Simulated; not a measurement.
Starting structure for Li on the 1x1 (110) surface of bcc W, one in a 2x2 cell, started at the site 'hollow W-W-W'.

```
CELL_PARAMETERS angstrom
      5.51535     0.00000     0.00000
     -1.83845     5.19992     0.00000
      0.00000     0.00000    26.00000
ATOMIC_POSITIONS crystal
  W  0.25000 0.25000 0.37289
  W  0.25000 0.75000 0.37289
  W  0.75000 0.25000 0.37289
  W  0.75000 0.75000 0.37289
  W  0.00000 0.00000 0.45653
  W  0.00000 0.50000 0.45653
  W  0.50000 0.00000 0.45653
  W  0.50000 0.50000 0.45653
  W  0.25000 0.25000 0.54347
  W  0.25000 0.75000 0.54347
  W  0.75000 0.25000 0.54347
  W  0.75000 0.75000 0.54347
  W  0.00000 0.00000 0.62711
  W  0.00000 0.50000 0.62711
  W  0.50000 0.00000 0.62711
  W  0.50000 0.50000 0.62711
  Li 0.18750 0.31250 0.72173
```

Method: PBE (plane waves to 420 eV, PAW).

Model: 17-atom slab, 6.6 Å thick at the start under the adsorbate (thin: gaps and levels are the slab's own), 6x6x1 mesh, Fermi-Dirac 0.1 eV, dipole correction, 8 atoms held, the rest relaxed; held to the start's symmetry, so lower structures may exist; no spin, no spin-orbit, no U, no dispersion correction. Held atoms (counted from 1): 1, 2, 3, 4, 5, 6, 7, 8.

### Question
Which atoms move most when this structure relaxes, how far, and what energy is gained?

### Answer
the energy falls by 0.090 eV. At the end it is bonded to 4 W. In PBE it is, or lies within 0.03 eV of, the lowest of the starts that converged. Moves over a fifth of the largest (Å, atoms counted from 1):

```
atom    Δx     Δy     Δz
----  ----  -----  -----
Li17  0.46  -0.33  -0.18
```

Path of the relaxation:

```
step  E − E_final (eV)  largest force component (eV/Å)
----  ----------------  ------------------------------
1                0.090                           0.457
2                0.083                           0.766
3                0.020                           0.099
4                0.009                           0.049
5                0.001                           0.033
6                0.000                           0.018
```
